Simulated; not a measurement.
## Volume per atom of HfN (model structure, within 0.1 Å of P6₃/mmc, No. 194, 8 atoms in the cell) at several levels of theory

No measured value is used here.

```json
[
 {"level (code)": "PBE", "value (Å³/atom)": "(withheld)"},
 {"level (code)": "PBEsol", "value (Å³/atom)": "11.85"},
 {"level (code)": "PBE-D3(BJ)", "value (Å³/atom)": "11.98"}
]
```

Q: Complete the blanks.

A: 
- PBE, value (Å³/atom): 12.23

Density-functional levels without +SOC have no spin–orbit coupling. The program's density-functional and Hartree–Fock values are scalar-relativistic unless marked +SOC, with PAW data made under PBE.

A model structure was made by putting elements into a prototype or built by hand; it is no filed structure, need not be a known phase, and can be a saddle point held by its symmetry.
